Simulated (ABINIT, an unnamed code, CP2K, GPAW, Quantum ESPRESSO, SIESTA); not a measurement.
Mg3Sb2 (P-3m1, 5 atoms in the cell) computed with different codes at matched settings

Self-consistent single point.

```yaml
crystal:
  lattice:
    - [4.50256, 0.00000, 0.00000]
    - [-2.25128, 3.89933, 0.00000]
    - [0.00000, 0.00000, 7.13391]
  atoms:
    - { symbol: Mg, position: [0.00000, 0.00000, 0.00000] }
    - { symbol: Mg, position: [0.33333, 0.66667, 0.36662] }
    - { symbol: Mg, position: [0.66667, 0.33333, 0.63338] }
    - { symbol: Sb, position: [0.33333, 0.66667, 0.77187] }
    - { symbol: Sb, position: [0.66667, 0.33333, 0.22813] }
```

All programs got the same cell, k-point mesh and kind of occupations (in the unnamed code's words: kpoints.mp_grid.grid = 7 7 4; scf.occupations.method = fermi_dirac; scf.occupations.width = 0.05 eV); potentials, basis and cutoffs are each program's usual ones.

| code | model | pressure (GPa) | largest force (eV/Å) | k-points | cutoff |
|---|---|---|---|---|---|
| SIESTA | GGA PBE, numerical atomic orbitals DZP, PseudoDojo PBE standard norm-conserving potentials (rewritten from UPF to PSML) | 4.86 | 0.588 | 102 | grid 400 Ry |
| Quantum ESPRESSO | PBE, GBRV 1.5 ultrasoft (PBE) pseudopotentials | 3.10 | 0.253 | 28 | 40 Ry |
| ABINIT | PBE, norm-conserving pseudopotentials (PseudoDojo nc-sr-05 PBE standard) | 3.14 | 0.257 | 28 | 42 Ha |
| unnamed code | PBE, default PAW files | 3.11 | 0.254 | 28 | 420 eV |
| GPAW | PBE, GPAW PAW datasets PBE (gpaw-data 1.0.1) | 2.99 | 0.245 | 28 | 800 eV |
| CP2K | PBE, GPW, DZVP-MOLOPT-SR-GTH basis, GTH-PBE potentials (GTH_POTENTIALS) | 4.69 | 0.300 | 99 | grid 1000 Ry |

Size of the force on each atom (eV/Å): Sizes of forces hide their directions.

| code | Mg1 | Mg2 | Mg3 | Sb4 | Sb5 |
|---|---|---|---|---|---|
| SIESTA | 0.000 | 0.056 | 0.056 | 0.588 | 0.588 |
| Quantum ESPRESSO | 0.000 | 0.034 | 0.034 | 0.253 | 0.253 |
| ABINIT | 0.000 | 0.029 | 0.029 | 0.257 | 0.257 |
| unnamed code | 0.000 | 0.034 | 0.034 | 0.254 | 0.254 |
| GPAW | 0.000 | 0.031 | 0.031 | 0.245 | 0.245 |
| CP2K | 0.000 | 0.221 | 0.221 | 0.300 | 0.300 |

The spread over the programs that give each value: pressure within 1.87 GPa; largest force within 0.343 eV/Å.

The starting cell comes from a database of computed structures (which also holds hypothetical and non-ambient phases and stackings), without a prior relaxation at this level. Its lattice was rescaled by a random factor within 2.5 % of one. On the unnamed code's run: Spin-orbit coupling is off. In the base run, with a pressure of about 3 GPa the cell is away from its equilibrium volume at this level.

### Question
Why do the programs differ, and what cannot be compared?

### Answer
Differences of this kind can come from the potentials, where these differ, and from what each basis and cutoff leave unconverged. The valence holds different numbers of electrons (SIESTA 60, Quantum ESPRESSO 60, ABINIT 60, the unnamed code 60, GPAW 60, CP2K 40). The zero of total energies and Fermi levels follows the potentials and each program's conventions, so they are not compared here. SIESTA and CP2K use small atom-centred bases, whose incompleteness enters pressures, forces and empty levels differently from a plane-wave cutoff. The unnamed code's pressure is given at a fixed set of plane waves, as the other plane-wave codes print theirs. The programs reduce the same mesh by symmetry to different extents, which changes the work and not the result. In the pressure, SIESTA (by 1.75) and CP2K (by 1.59) lie more than 1 GPa from the median of the plane-wave programs. In the force vectors, SIESTA (by 0.335) and CP2K (by 0.253) lie more than 0.08 eV/Å from the median of the plane-wave programs.

Left out of this page: Elk and FLEUR (not drawn, or without a comparable value).

Keys are those of the unnamed code.
